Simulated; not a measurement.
Start of a relaxation of (SiC)1/(GaN)9 zinc blende (110) superlattice on GaN (GaN held in this type, which need not be the stable form):

```yaml
crystal:
  lattice:
    - [3.21633, 0.00000, 0.00000]
    - [0.00000, 4.54853, 0.00000]
    - [0.00000, 0.00000, 15.97952]
  atoms:
    - { symbol: Si, position: [0.00000, 0.00000, 0.00000] }
    - { symbol: C, position: [0.50000, 0.25000, 0.00000] }
    - { symbol: Ga, position: [0.50000, 0.50000, 0.09744] }
    - { symbol: N, position: [0.00000, 0.75000, 0.09744] }
    - { symbol: Ga, position: [0.00000, 0.00000, 0.19808] }
    - { symbol: N, position: [0.50000, 0.25000, 0.19808] }
    - { symbol: Ga, position: [0.50000, 0.50000, 0.29872] }
    - { symbol: N, position: [0.00000, 0.75000, 0.29872] }
    - { symbol: Ga, position: [0.00000, 0.00000, 0.39936] }
    - { symbol: N, position: [0.50000, 0.25000, 0.39936] }
    - { symbol: Ga, position: [0.50000, 0.50000, 0.50000] }
    - { symbol: N, position: [0.00000, 0.75000, 0.50000] }
    - { symbol: Ga, position: [0.00000, 0.00000, 0.60064] }
    - { symbol: N, position: [0.50000, 0.25000, 0.60064] }
    - { symbol: Ga, position: [0.50000, 0.50000, 0.70128] }
    - { symbol: N, position: [0.00000, 0.75000, 0.70128] }
    - { symbol: Ga, position: [0.00000, 0.00000, 0.80192] }
    - { symbol: N, position: [0.50000, 0.25000, 0.80192] }
    - { symbol: Ga, position: [0.50000, 0.50000, 0.90256] }
    - { symbol: N, position: [0.00000, 0.75000, 0.90256] }
```

Calculation: PBE (plane waves to 420 eV, PAW). Scalar-relativistic, without spin–orbit coupling. Its k-point mesh 7×5×2, Fermi–Dirac width 0.01 eV.

Held fixed: cell quantities a, b, angles; free forces relaxed under 0.02 eV/Å.

Q: What does it relax into, and how much energy is released?

A: The energy falls by 0.507 eV, and the end has space group Pmm2, which the start had and the run cannot lower.

```yaml
crystal:
  lattice:
    - [3.21633, 0.00000, 0.00000]
    - [0.00000, 4.54853, 0.00000]
    - [0.00000, 0.00000, 15.96144]
  atoms:
    - { symbol: Si, position: [0.00000, 0.98562, 0.00000] }
    - { symbol: C, position: [0.50000, 0.20373, 0.00000] }
    - { symbol: Ga, position: [0.50000, 0.48915, 0.09555] }
    - { symbol: N, position: [0.00000, 0.75584, 0.09303] }
    - { symbol: Ga, position: [0.00000, 0.00466, 0.19695] }
    - { symbol: N, position: [0.50000, 0.25492, 0.19939] }
    - { symbol: Ga, position: [0.50000, 0.50495, 0.29894] }
    - { symbol: N, position: [0.00000, 0.75508, 0.29778] }
    - { symbol: Ga, position: [0.00000, 0.00535, 0.39902] }
    - { symbol: N, position: [0.50000, 0.25512, 0.39953] }
    - { symbol: Ga, position: [0.50000, 0.50518, 0.50000] }
    - { symbol: N, position: [0.00000, 0.75533, 0.50000] }
    - { symbol: Ga, position: [0.00000, 0.00535, 0.60098] }
    - { symbol: N, position: [0.50000, 0.25512, 0.60047] }
    - { symbol: Ga, position: [0.50000, 0.50495, 0.70106] }
    - { symbol: N, position: [0.00000, 0.75508, 0.70222] }
    - { symbol: Ga, position: [0.00000, 0.00466, 0.80305] }
    - { symbol: N, position: [0.50000, 0.25492, 0.80061] }
    - { symbol: Ga, position: [0.50000, 0.48915, 0.90445] }
    - { symbol: N, position: [0.00000, 0.75584, 0.90697] }
```
